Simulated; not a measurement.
## A computed series for Pt: response to strain

Consider Pt in the fcc (Cu type) structure (space group Fm-3m, No. 225; a = 3.9719 Å; relaxed with 0.1 eV smearing). Axes: x, y, z lie along the cube axes.

Strains are applied to the cell and any free atomic positions relax; under biaxial strain the out-of-plane vector relaxes too; under stress the whole cell relaxes.

All numbers come from Kohn–Sham DFT with the PBE functional, run with PAW and 420 eV plane waves, without spin-orbit coupling, earlier PAW set.

Notes on the quantities. energy relative to the base: free energy F; pressure: mean of the normal stresses, compression positive.

```tsv
variant	energy relative to the base	pressure	shortest interatomic distance	space group
base	0 meV/atom	0.0 GPa	2.809 Å	Fm-3m (No. 225)
biaxial strain −4.02 %, plane normal [001], relaxed out of plane	+45 meV/atom	8.3 GPa	2.696 Å	I4/mmm (No. 139)
biaxial strain −2.48 %, plane normal [111], relaxed out of plane	+21 meV/atom	6.2 GPa	2.739 Å	R-3m (No. 166)
isotropic strain +2.20 %	+48 meV/atom	-13.4 GPa	2.870 Å	Fm-3m (No. 225)
uniaxial stress, 3 GPa tension along x	+3.2 meV/atom	–	2.784 Å	I4/mmm (No. 139)
tensor shear ε_xz = −3.25 %	+16 meV/atom	1.1 GPa	2.717 Å	Immm (No. 71)
```

Stability under load was not tested beyond the relaxation. The final runs are not spin-polarised. Pt lies near a magnetic instability that expansion can trigger; it was not tested.
